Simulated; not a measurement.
A stack in vacuum: Al-slab (√7×√7) on ZrS2 (2×2), started at antiparallel, no shift (ZrS2 octahedral (1T); layers strained to one cell); the local minimum reached from a spacing of 2.9 Å, and another start can end elsewhere.

Level of theory: PBE+D3(BJ) (plane waves to 420 eV, PAW). Scalar-relativistic, without spin–orbit coupling. Its k-point mesh 5×5×1, Fermi–Dirac width 0.05 eV. A dipole correction is on.

Task: Predict its spacing, binding and band alignment.

Result: 
```
Property                                                                                                                                                                  Result
----------------------------------------------------------------------------------  --------------------------------------------------------------------------------------------
gap between facing atomic planes                                                                                                                                          2.38 Å
step of the vacuum level across the stack (top less bottom)                                                                                                             -1.32 eV
interaction energy of the frozen layers                                                                                                                             -61.8 meV/Å²
interaction energy without the D3 term at this geometry                                                                                                             -21.8 meV/Å²
work functions of the lower and upper faces                                                                                                                     5.25 and 3.93 eV
estimate of the barrier from a rigid shift of the sheet's edges                     withheld, since binding this strong or this close can mix the sheet's bands with the metal's
work function of the free Al-slab face                                                                                                                                   4.08 eV
electron barrier by the Schottky–Mott rule, from the layers frozen as in the stack                                                                                      -1.46 eV
```
